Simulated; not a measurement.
Start from PtGe (space group Pnma, No. 62; a = 5.819 Å, b = 3.757 Å, c = 6.175 Å).

Structures relaxed with PBE (PAW, scalar-relativistic without spin-orbit coupling).

Base:

Simulated powder pattern, Cu Kα, λ = 1.54184 Å (kinematic, ideal powder, no thermal factors, no anomalous dispersion; the 10 strongest lines at most, above 2 %, up to 2θ = 90°):

| 2θ (°) | I/Imax (%) | hkl |
|---|---|---|
| 27.79 | 68 | (011) |
| 28.92 | 19 | (002) |
| 30.73 | 26 | (200) |
| 40.89 | 59 | (112) |
| 41.91 | 100 | (211) |
| 42.70 | 31 | (202) |
| 46.82 | 24 | (103) |
| 48.46 | 27 | (020) |
| 50.56 | 18 | (013) |
| 84.20 | 20 | (314) |

One thing is altered: every lattice vector is stretched by 0.91 %, atoms relaxed at fixed cell.

After the change:

Simulated powder pattern, Cu Kα, λ = 1.54184 Å (kinematic, ideal powder, no thermal factors, no anomalous dispersion; the 10 strongest lines at most, above 2 %, up to 2θ = 90°):

| 2θ (°) | d (Å) | I/Imax (%) | hkl |
|---|---|---|---|
| 27.54 | 3.239 | 67 | (011) |
| 28.65 | 3.116 | 20 | (002) |
| 30.45 | 2.936 | 25 | (200) |
| 40.50 | 2.227 | 56 | (112) |
| 41.51 | 2.175 | 100 | (211) |
| 42.30 | 2.137 | 31 | (202) |
| 46.37 | 1.958 | 23 | (103) |
| 47.99 | 1.896 | 27 | (020) |
| 50.07 | 1.822 | 19 | (013) |
| 83.27 | 1.160 | 19 | (314) |

The indices refer to the base's conventional cell; one index is shown for lines that coincide.

The cells carry an imposed strain or load. Stability against distortions was not tested. All final runs are without spin polarisation.
